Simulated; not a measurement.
The work function (top / bottom face where they differ) in a series of structures.

Cell A: a slab of YSi2 (P6/mmm) cut along (0001), 10 atoms, hexagonal cell of 4.10 Å (14.6 Å²), symmetry P6/mmm within 0.02 Å, 11.6 Å thick under 16 Å of vacuum, in-plane vectors held at the crystal's; planes from bottom to top: Y | Si2 | Y | Si2 | Y | Si2 | Y; all atoms within 0.5 Å of the crystal's sites, in a cell too small to show a reconstruction; spin state with PBE: run without spin, k-point mesh 8×8×1.
```yaml
crystal:
  lattice:
    - [4.09998, 0.00000, 0.00000]
    - [-2.04999, 3.55069, 0.00000]
    - [0.00000, 0.00000, 27.88729]
  atoms:
    - { symbol: Y, position: [0.00000, 0.00000, 0.29234] }
    - { symbol: Si, position: [0.33333, 0.66667, 0.35739] }
    - { symbol: Si, position: [0.66667, 0.33333, 0.35739] }
    - { symbol: Y, position: [0.00000, 0.00000, 0.42767] }
    - { symbol: Si, position: [0.33333, 0.66667, 0.50000] }
    - { symbol: Si, position: [0.66667, 0.33333, 0.50000] }
    - { symbol: Y, position: [0.00000, 0.00000, 0.57233] }
    - { symbol: Si, position: [0.33333, 0.66667, 0.64261] }
    - { symbol: Si, position: [0.66667, 0.33333, 0.64261] }
    - { symbol: Y, position: [0.00000, 0.00000, 0.70766] }
```

Cell B: a slab of YSi2 (P6/mmm) cut along (0001), 11 atoms, hexagonal cell of 4.10 Å (14.6 Å²), symmetry P6/mmm within 0.02 Å, 12.1 Å thick under 16 Å of vacuum, in-plane vectors held at the crystal's; planes from bottom to top: Si2 | Y | Si2 | Y | Si2 | Y | Si2; all atoms within 0.5 Å of the crystal's sites, in a cell too small to show a reconstruction; spin state with PBE: no moments, k-point mesh 8×8×1.
```yaml
crystal:
  lattice:
    - [4.09998, 0.00000, 0.00000]
    - [-2.04999, 3.55069, 0.00000]
    - [0.00000, 0.00000, 27.88729]
  atoms:
    - { symbol: Si, position: [0.33333, 0.66667, 0.28225] }
    - { symbol: Si, position: [0.66667, 0.33333, 0.28225] }
    - { symbol: Y, position: [0.00000, 0.00000, 0.36133] }
    - { symbol: Si, position: [0.33333, 0.66667, 0.42937] }
    - { symbol: Si, position: [0.66667, 0.33333, 0.42937] }
    - { symbol: Y, position: [0.00000, 0.00000, 0.50000] }
    - { symbol: Si, position: [0.33333, 0.66667, 0.57063] }
    - { symbol: Si, position: [0.66667, 0.33333, 0.57063] }
    - { symbol: Y, position: [0.00000, 0.00000, 0.63867] }
    - { symbol: Si, position: [0.33333, 0.66667, 0.71775] }
    - { symbol: Si, position: [0.66667, 0.33333, 0.71775] }
```

Computed with an electronic-structure code (plane waves, PAW), the program's default PAW set, cutoff 420 eV, 500 eV for r2SCAN. The structures are at rest with PBE, within the held lattices; other levels are single points on them. They were relaxed from the symmetric cut with no random displacement, so symmetry holds the Si2 planes flat; buckling of B's outer Si2 planes, which this cell would allow, was not tried. Neutral cells; Fermi-Dirac smearing of at most 0.05 eV in the solids, energies taken to zero width. The lattices are those relaxed with PBE, so at other levels the solids can be strained, which adds to the spread. No structure search was made; lower ones may exist. Values are for these cell sizes. Spin-orbit coupling is left out. A dispersion term ran beside these levels; it doesn't touch the electrons. Vacuum level less Fermi level; the slabs are metallic.

### Question
Give the work function (top / bottom face where they differ) (eV) at the level r2SCAN, cell by cell.

### Answer
```
system  r2SCAN
------  ------
A         3.69
B         4.52
```

With r2SCAN the top face's value of B exceeds that of A by 0.83 eV.

### Question
How do the other levels compare?

### Answer
| system | PBE |
|---|---|
| A | 3.60 |
| B | 4.45 |

With PBE the top face's value of B exceeds that of A by 0.85 eV.

The program is a first-principles code.
